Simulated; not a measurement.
Consider the following.

End structure of H on the unreconstructed (110) surface of CoAl (top plane Al + Co), one in a 2x2 cell, started at the site 'bridge Co-Co (span 2.9 Å)':

```
CELL_PARAMETERS angstrom
      5.70390     0.00000     0.00000
      0.00000     8.06654     0.00000
      0.00000     0.00000    25.50000
ATOMIC_POSITIONS crystal
  Al 0.00000 0.25000 0.37758
  Al 0.00000 0.75000 0.37758
  Al 0.50000 0.25000 0.37758
  Al 0.50000 0.75000 0.37758
  Co 0.25000 0.00000 0.38433
  Co 0.25000 0.50000 0.38433
  Co 0.75000 0.00000 0.38433
  Co 0.75000 0.50000 0.38433
  Al 0.00000 0.00000 0.46046
  Al 0.00000 0.50000 0.46046
  Al 0.50000 0.00000 0.46046
  Al 0.50000 0.50000 0.46046
  Co 0.25000 0.25000 0.46089
  Co 0.25000 0.75000 0.46089
  Co 0.75000 0.25000 0.46089
  Co 0.75000 0.75000 0.46089
  Al 0.00000 0.25000 0.53874
  Al 0.00000 0.75000 0.53965
  Al 0.50000 0.25000 0.54028
  Al 0.50000 0.75000 0.53910
  Co 0.24976 0.00050 0.53925
  Co 0.24976 0.49950 0.53925
  Co 0.75024 0.00050 0.53925
  Co 0.75024 0.49950 0.53925
  Al 0.00000 0.99269 0.62199
  Al 0.00000 0.50731 0.62199
  Al 0.50000 0.00361 0.62267
  Al 0.50000 0.49639 0.62267
  Co 0.23739 0.25000 0.61672
  Co 0.25586 0.75000 0.61552
  Co 0.76261 0.25000 0.61672
  Co 0.74414 0.75000 0.61552
  H  0.00000 0.25000 0.65627
```

Model: 33-atom slab, 6.2 Å thick at the start under the adsorbate (thin: gaps and levels are the slab's own), 5x4x1 mesh, Fermi-Dirac 0.1 eV, dipole correction, single point; on the structure that PBE left; no spin, no spin-orbit, no U, no dispersion correction.

More negative is more strongly bound.

Task: What is the computed work function of the top face (r2SCAN, at the PBE geometry run with an electronic-structure code)?

Result: 4.91 eV

Task: By how much does the top vacuum level, taken against the bottom one, shift from its value for the same slab when clean, as r2SCAN at the PBE geometry gives it?

Result: 0.013 eV

Task: Estimate the adsorption energy against ½ H2(g) at the same level that r2SCAN, at the PBE geometry returns for this input.

Result: -0.77 eV
